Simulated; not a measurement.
**Cs2AgBiBr6: transverse stress against strain**

Cs2AgBiBr6 (Fm-3m, 37.815 Å³/atom and stress up to 0.01 GPa in the relaxed cell, cube axes along x, y and z) under a strain ε along a cube axis (axis z), the other axes held. PBE in a plane-wave DFT program (PAW, default set), 420 eV, 5×5×5 Γ-centred mesh, Fermi-Dirac smearing 0.05 eV; ions are relaxed, or left where forces stay under 0.02 eV/Å, within the symmetry of each cell. Against the start cell, which lies near the measured one, the relaxed cell differs by 6.7 % in volume; the values below rest on it. Stress is positive for a compressed cell.

Here s stands for strain and y for stress xx.

| strain (%) | stress xx (GPa) |
|---|---|
| -3.00 | ? |
| -1.50 | 0.23 |
| -0.75 | 0.11 |
| 0.00 | -0.01 |
| 0.75 | -0.12 |
| 1.50 | -0.22 |

Taking a straight line for y over the 5 complete rows: Means: s 0, y -0.002. About the means, the sum of products is -0.84750 and the sum of squares of s is 5.6250; the slope is their ratio. Least squares gives y = -0.002 - 0.1507·s. Residuals (row less fit): 0.006, -0.001, -0.008, -0.005, 0.008; standard error 0.008 (degrees of freedom: 3). The slope gives the elastic constant C12 = 15.1 ± 0.3 GPa (± standard error of the fit, which holds the terms cut off).

Predict the withheld y at s = -3.00 from the fit, and compare with the calculation.

y = -0.002 - 0.1507 × (-3.00) = 0.450 GPa. The calculation gives 0.49 GPa, 0.040 GPa above the prediction (5.6 % of the range of y in the table). The row lies outside the fitted rows, so this is an extrapolation. From the scatter of the fitted rows alone, a prediction at this place has a standard error of 0.013 GPa, so the miss is 3.1 times that.

A polynomial of degree 2 through the 8 other runs of the series gives 0.49 there, so most of the miss is curvature that the fit leaves out. The primitive cell can neither tilt nor turn polar against its symmetry, as such crystals can under strain. The start is a measured cell from the literature; how it stands against other phases or cation orders wasn't checked. Spin-orbit coupling is left out, which can shift these values for the heavy elements here. Rows are the converged runs of the series near zero and its far end; series whose fitted rows scatter by over a few per cent of the range, as at a crossing or softening among them, aren't shown in this form, nor equations of state whose B0' disagrees with the runs' pressures. Most that stay on the fit to the last digits aren't either.
